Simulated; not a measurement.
Seebeck coefficient (μV/K, mean over directions) of p-type BP (F-43m) against carrier density, PBEsol, rigid bands. Computed gap 1.11 eV; densities at which minority carriers matter at this gap, or further valleys turn the trend, are left out. Conductivity mass 0.39 mₑ (harmonic mean over directions), N_v = 3.7e19 cm⁻³ at 300 K.

```tsv
hole density	300 K	500 K
1e16 cm⁻³	921	986
1e17 cm⁻³	722	788
1e18 cm⁻³	524	590
3e18 cm⁻³	430	495
1e19 cm⁻³	328	392
3e19 cm⁻³	237	299
1e20 cm⁻³	___	___
3e20 cm⁻³	81	124
1e21 cm⁻³	___	62
```

Task: Fill in the missing entries.

Result: 
- 1e20 cm⁻³, 300 K: 146
- 1e20 cm⁻³, 500 K: 202
- 1e21 cm⁻³, 300 K: 38

Rigid bands with a gap fixed in temperature, one relaxation time for all states, no polarons or phonon drag, and whether or not such doping can be reached. Spin-orbit coupling is left out; where it splits the top of the valence band, N_v and the p-type Seebeck coefficient come out somewhat high without it.
